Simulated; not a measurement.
## WSi2 at 1220 K

System: WSi2 (C11b type), cell Si36W18, begun in the crystal structure [in the run: it stayed crystalline; mean temperature 1266 K (target 1220 K); density 9.35 g/cm³, volume +6 % from the start crystal's; mean pressure -0.9 GPa against a target of 0; under uneven stress (diagonal components 1.3 GPa apart)].

These are PBE (plane waves, PAW) values and carry that method's errors.

| Item | Result |
|---|---|
| number of atoms | 54 |
| time step | 2.0 fs; target pressure 0 GPa |
| sampled time | 8.0 ps (NVE); in preparation the cell's angles were held |
| plane-wave cutoff | 420 eV |
| k-points | 2x2x2 mesh shifted by half a step |
| Fermi-Dirac width | 0.105 eV |
| spin | not polarised; no spin-orbit coupling |

```json
{
  "mean_temperature": "1266 ± 1 K",
  "mean_pressure": "-0.91 ± 0.02 GPa",
  "volume_per_atom": "14.2 Å³",
  "density": "9.35 g/cm³",
  "first peak of g(Si-Si)": "2.65 Å, height 3.3",
  "first minimum of g(Si-Si)": "near 3.0 Å",
  "first peak of g(Si-W)": "2.63 Å, height 7.5",
  "first minimum of g(Si-W)": "near 3.5 Å (within a stretch where g is nil)",
  "coordination of Si (bonds up to Si-Si 3.02, Si-W 3.46 Å)": "10.19 (10-fold 74 %, 11-fold 21 %, 9-fold 4 %)",
  "coordination of W (bonds up to Si-W 3.46 Å)": "10.00 (10-fold 100 %)",
  "Si-Si-W angle": "mean 96°, spread 42°, most frequent near 58°",
  "W-Si-W angle": "mean 102°, spread 22°, most frequent near 118°",
  "Si-Si-Si angle": "mean 101°, spread 24°, most frequent near 118°",
  "Si-W-Si angle": "mean 99°, spread 35°, most frequent near 62°",
  "state": "no diffusion is seen within 8.0 ps, and the crystal keeps its order",
  "mean vibrational (phonon) frequency": "7.9 THz",
  "list of vibrational (phonon) peaks (above a quarter of the tallest; of peaks within two resolution widths the taller alone)": "3.7, 4.9, 7.5, 9.0, 10.1, 12.1 THz (resolution 0.5 THz)"
}
```

Preparation at the same level, by Langevin dynamics: warm 0.08 ps from 2440 K down to 1220 K; settle 2.01 ps at 1220 K, volume free; hold 0.35 ps at 1220 K. The cell wasn't fully relaxed to the target pressure: the run's mean is -0.9 GPa. A crystal that survives a few picoseconds in a small periodic cell needn't be the stable phase at this temperature. On the run's last frame a denser k-mesh moved the forces by 0.047 eV/Å rms, the static pressure by 0.06 GPa and the free energy by 2 meV/atom, which is about how far such values are converged. Warnings of the run: stress scf threshold loose, symmetry auto disabled.

Averages come from a short run of a small periodic cell.
